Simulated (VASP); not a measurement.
# NaH: energy against volume

NaH (rock salt, Fm-3m, 13.531 Å³/atom and stress up to 0.29 GPa in the relaxed cell, cube axes along x, y and z) under an equal strain ε along all three axes. PBEsol in VASP (plane waves, PAW), 480 eV, 12×12×12 Γ-centred mesh, Gaussian smearing 0.05 eV; ions are relaxed, or left where forces stay under 0.02 eV/Å, within the symmetry of each cell. Against the start cell, which lies near the measured one, the relaxed cell differs by -6.9 % in volume; the values below rest on it.

Here V stands for volume and E for E less E0.

| volume (Å³/atom) | E less E0 (meV/atom) | pressure (GPa) |
|---|---|---|
| 12.7355 | 6.46 | 2.03 |
| 12.9315 | 4.06 | 1.56 |
| 13.1294 | 2.19 | 1.11 |
| 13.3293 | 0.83 | 0.69 |
| 13.5313 | 0.00 | 0.29 |
| 13.7353 | -0.36 | -0.08 |
| 13.9413 | -0.24 | -0.43 |
| 14.1494 | 0.33 | -0.76 |
| 14.3595 | 1.28 | -1.06 |
| 14.7860 | ? | ? |

Taking the third-order Birch-Murnaghan form, a cubic in V^(-2/3) for E over the 9 complete rows: With u = V^(-2/3) - 0.176, the rows have u = 0.007368, 0.005510, 0.003682, 0.001881, 0.000106, -0.001642, -0.003364, -0.005061, -0.006732. Least squares gives E = -0.032 + 320.13·u + 76519·u² - 32834·u³. Residuals (row less fit): -0.008, 0.010, 0.008, -0.011, -0.003, -0.009, 0.002, 0.018, -0.011; standard error 0.013 (degrees of freedom: 5). Its minimum lies at u = -0.002089, so V0 = (0.173911)^(-3/2) = 13.79. There d²E/du² = 153400 and d³E/du³ = -197000, so B0 = (4/9) × 13.79^(-7/3) × 153400 × 0.160218 = 24.0 GPa (the last factor turns the table's units into GPa), and B0' = 4 + (2/3) × 0.173911 × (-197000)/153400 = 3.9. B0' rests on the cubic coefficient alone and has a standard error of 0.3 from these residuals.

Problem. Estimate the missing E (V = 14.7860); what did the run itself give?

Solution. u = -0.010003, so E = -0.032 + 320.13 × (-0.010003) + 76519 × (-0.010003)² - 32834 × (-0.010003)³ = 4.455 meV/atom. The calculation gives 4.48 meV/atom, 0.025 meV/atom above the prediction (0.4 % of the range of E in the table). The row lies outside the fitted rows, so this is an extrapolation. From the scatter of the fitted rows alone, a prediction at this place has a standard error of 0.053 meV/atom, so the miss is 0.5 times that.

The pressures are read from the stress, which the finite plane-wave basis makes too low (Pulay stress): they change sign before 13.7353 Å³/atom, while the energy has its minimum at 13.79. Other structures, which can take over under pressure, weren't tried. The same form fitted to the pressure column gives B0' = 3.8; series where the two differ by over 0.4 aren't shown. Rows are the converged runs of the series near zero and its far end, less any whose ions stayed unrelaxed beside relaxed ones; series whose fitted rows scatter by over a few per cent of the range, as at a crossing or softening among them, aren't shown in this form.
